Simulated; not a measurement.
We consider cubic perovskite CsPbF₃, described by PBEsol-D3(BJ) (plane waves, PAW).

Numerical settings: plane-wave cutoff 520 eV, 8×8×8 k mesh, Fermi–Dirac smearing 0.01 eV, scalar-relativistic PAW data made under PBE.

Cell (relaxed at this level):

```xyz
5
Lattice="4.7769 0.0000 0.0000 0.0000 4.7769 0.0000 0.0000 0.0000 4.7769" Properties=species:S:1:pos:R:3 pbc="T T T"
Cs     0.0000     0.0000     0.0000
Pb     2.3884     2.3884     2.3884
F      2.3884     0.0000     2.3884
F      0.0000     2.3884     2.3884
F      2.3884     2.3884     0.0000
```

Q: Give the computed bulk modulus B0, band gap, direct gap at Γ and pressure derivative B′ of the bulk modulus.

A: 
- bulk modulus B0: 47.4 GPa
- band gap: 2.51 eV
- direct gap at Γ: 8.09 eV
- pressure derivative B′ of the bulk modulus: 4.9

Spin–orbit coupling is not included; with these elements it can move the gap by several tenths of an eV or more.

The computed numbers hold no vibrational or temperature effects.
